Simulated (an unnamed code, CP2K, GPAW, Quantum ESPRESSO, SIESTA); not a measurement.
a (101) slab of In (cut from a parent of space group no. 139; 6 atoms in the cell) computed with different codes at matched settings

Self-consistent single point, at a second geometry (lattice scaled in the plane by 0.98). First geometry:

```xyz
6
Lattice="3.3084 0.0000 0.0000 0.0000 6.0461 0.0000 0.0000 0.0000 21.4564" Properties=species:S:1:pos:R:3 pbc="T T T"
In     0.0000     5.7560     8.0000
In     1.6542     2.7330     8.0000
In     0.0000     3.9457    10.7282
In     1.6542     0.9227    10.7282
In     0.0000     2.1354    13.4564
In     1.6542     5.1584    13.4564
```

Shared settings, as the unnamed code writes them: kpoints.mp_grid.grid = 5 3 1; scf.occupations.method = fermi_dirac; scf.occupations.width = 0.1 eV. Potentials and cutoffs stand in the table.

| code | model | ΔF from the first geometry (meV/atom) | largest force (eV/Å) | cutoff |
|---|---|---|---|---|
| SIESTA | GGA PBE, numerical atomic orbitals TZP, PseudoDojo PBE standard norm-conserving potentials (rewritten from UPF to PSML) | -0.8 | 0.073 | grid 350 Ry |
| unnamed code | PBE, PAW files | -3.5 | 0.027 | 420 eV |
| CP2K | PBE, GPW, DZVP-MOLOPT-SR-GTH basis, GTH-PBE potentials (GTH_POTENTIALS) | -1.5 | 0.047 | grid 500 Ry |
| Quantum ESPRESSO | PBE, PseudoDojo standard norm-conserving (PBE) pseudopotentials | -3.8 | 0.027 | 70 Ry |
| GPAW | PBE, GPAW PAW datasets PBE (gpaw-data 1.0.1) | -5.4 | 0.011 | 550 eV |

The spread over the programs that give each value: ΔF from the first geometry within 4.6 meV/atom; largest force within 0.062 eV/Å.

SIESTA and CP2K use small atom-centred bases, whose incompleteness enters pressures, forces and empty levels differently from a plane-wave cutoff.

The shared mesh is coarse (it stands for a supercell whose shortest vector is 16 Å), so the values are not converged in it.

The starting cell comes from a database of computed structures (which also holds hypothetical and non-ambient phases and stackings), without a prior relaxation at this level. The slab is cut from that crystal, and its faces are unrelaxed. Its lattice was rescaled in the plane by a random factor within 2.5 % of one. For this run, on top of that: lattice scaled in the plane by 0.98.

Keys are those of the unnamed code.
